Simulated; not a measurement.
Consider LaRu₂ in the cubic Laves (MgCu2 type) structure (space group Fd-3m, No. 227).

```
CELL_PARAMETERS angstrom
      0.00000     3.80030     3.80030
      3.80030     0.00000     3.80030
      3.80030     3.80030     0.00000
ATOMIC_POSITIONS crystal
  La 0.25000 0.25000 0.25000
  La 0.00000 0.00000 0.00000
  Ru 0.62500 0.62500 0.12500
  Ru 0.62500 0.12500 0.62500
  Ru 0.62500 0.62500 0.62500
  Ru 0.12500 0.62500 0.62500
```

Levels (PAW): PBEsol (420 eV, scalar-relativistic without spin-orbit coupling); PBEsol+SOC (420 eV, with spin-orbit coupling).

The geometry is relaxed with PBEsol.

| Quantity | Result |
|---|---|
| PBEsol pressure | 0.0 GPa |

Problem. What does PBEsol+SOC give at this geometry for the pressure?

Solution. The pressure goes from zero to 0.2 GPa.

Single points use the geometry relaxed with PBEsol. Differences between runs with and without spin-orbit coupling are approximate. No phonon test of stability was made. The runs without spin-orbit coupling are not spin-polarised.
